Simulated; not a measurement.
## InGaP2 (R3m, No. 160, 4 atoms in the primitive cell; a and c are those of the conventional hexagonal cell, which is three times as large; start mp-1223642): properties by level of theory

```json
[
 {"level (code)": "LDA", "lattice parameter a (Å)": "…", "lattice parameter c (Å)": "19.514", "bulk modulus (GPa)": "…", "cohesive energy (eV/atom)": "…"},
 {"level (code)": "PBE", "lattice parameter a (Å)": "4.053", "lattice parameter c (Å)": "19.935", "bulk modulus (GPa)": "65.8", "cohesive energy (eV/atom)": "3.28"},
 {"level (code)": "PBEsol", "lattice parameter a (Å)": "3.999", "lattice parameter c (Å)": "…", "bulk modulus (GPa)": "…", "cohesive energy (eV/atom)": "3.67"}
]
```

Task: Some entries are withheld; supply them.

Result: 
- LDA, lattice parameter a (Å): 3.964
- LDA, bulk modulus (GPa): 78.1
- LDA, cohesive energy (eV/atom): 4.11
- PBEsol, lattice parameter c (Å): 19.684
- PBEsol, bulk modulus (GPa): 73.5

Caveats: the bulk modulus is −V dP/dV from two relaxed cells at ±2 % in volume (LDA, PBE, PBEsol); the relaxation could not lower the start's symmetry, so the cell can be a saddle point above a distorted one (LDA, PBE, PBEsol). The program's density-functional and Hartree–Fock values are scalar-relativistic unless marked +SOC, with PAW data made under PBE.

Free atoms are spin-polarised, in the lowest state found; at levels without +SOC their spin–orbit coupling is left out.

The computed numbers hold no vibrational or temperature effects.

A start named mp-… is a Materials Project structure, which need not be a measured phase.
